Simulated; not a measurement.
Start of a relaxation of (GaSb)7/(CdS)7 zinc blende (110) superlattice on GaSb (CdS held in this type, which need not be the stable form) (the substrate's cell is 0.3 % off cubic on its mesh, so the two in-plane strains differ):

```xyz
28
Lattice="4.3996 0.0000 0.0000 0.0000 6.2011 0.0000 0.0000 0.0000 29.6190" Properties=species:S:1:pos:R:3 pbc="T T T"
Ga     0.0000     0.0000     0.0000
Sb     2.1998     1.5503     0.0000
Ga     2.1998     3.1006     2.1998
Sb     0.0000     4.6508     2.1998
Ga     0.0000     0.0000     4.3996
Sb     2.1998     1.5503     4.3996
Ga     2.1998     3.1006     6.5995
Sb     0.0000     4.6508     6.5995
Ga     0.0000     0.0000     8.7993
Sb     2.1998     1.5503     8.7993
Ga     2.1998     3.1006    10.9991
Sb     0.0000     4.6508    10.9991
Ga     0.0000     0.0000    13.1989
Sb     2.1998     1.5503    13.1989
Cd     2.1998     3.1006    15.3145
S      0.0000     4.6508    15.3145
Cd     0.0000     0.0000    17.3460
S      2.1998     1.5503    17.3460
Cd     2.1998     3.1006    19.3775
S      0.0000     4.6508    19.3775
Cd     0.0000     0.0000    21.4089
S      2.1998     1.5503    21.4089
Cd     2.1998     3.1006    23.4404
S      0.0000     4.6508    23.4404
Cd     0.0000     0.0000    25.4719
S      2.1998     1.5503    25.4719
Cd     2.1998     3.1006    27.5034
S      0.0000     4.6508    27.5034
```

Computed with PBE (plane waves to 420 eV, PAW). No spin–orbit coupling. Its k-point mesh 7×5×1, Fermi–Dirac width 0.01 eV.

Held fixed: cell quantities a, b, angles; free forces relaxed under 0.02 eV/Å.

What does it relax into, and how much energy is released?

The energy falls by 0.595 eV, and the end has space group Pmm2, which the start had and the run cannot lower.

```xyz
28
Lattice="4.3996 0.0000 0.0000 0.0000 6.2011 0.0000 0.0000 0.0000 29.4850" Properties=species:S:1:pos:R:3 pbc="T T T"
Ga     0.0000    -0.1609    -0.0450
Sb     2.1998     1.3796    -0.0195
Ga     2.1998     2.8572     2.1957
Sb     0.0000     4.4191     2.1324
Ga     0.0000    -0.2327     4.3465
Sb     2.1998     1.3235     4.3858
Ga     2.1998     2.8738     6.5696
Sb     0.0000     4.4308     6.5696
Ga     0.0000    -0.2327     8.7927
Sb     2.1998     1.3235     8.7533
Ga     2.1998     2.8572    10.9434
Sb     0.0000     4.4191    11.0067
Ga     0.0000    -0.1609    13.1842
Sb     2.1998     1.3796    13.1586
Cd     2.1998     3.2878    15.2303
S      0.0000     4.8053    15.2315
Cd     0.0000     0.2879    17.2708
S      2.1998     1.7252    17.3150
Cd     2.1998     3.3777    19.3098
S      0.0000     4.8359    19.2806
Cd     0.0000     0.2681    21.3121
S      2.1998     1.7280    21.3121
Cd     2.1998     3.3777    23.3144
S      0.0000     4.8359    23.3435
Cd     0.0000     0.2879    25.3533
S      2.1998     1.7252    25.3091
Cd     2.1998     3.2878    27.3938
S      0.0000     4.8053    27.3926
```
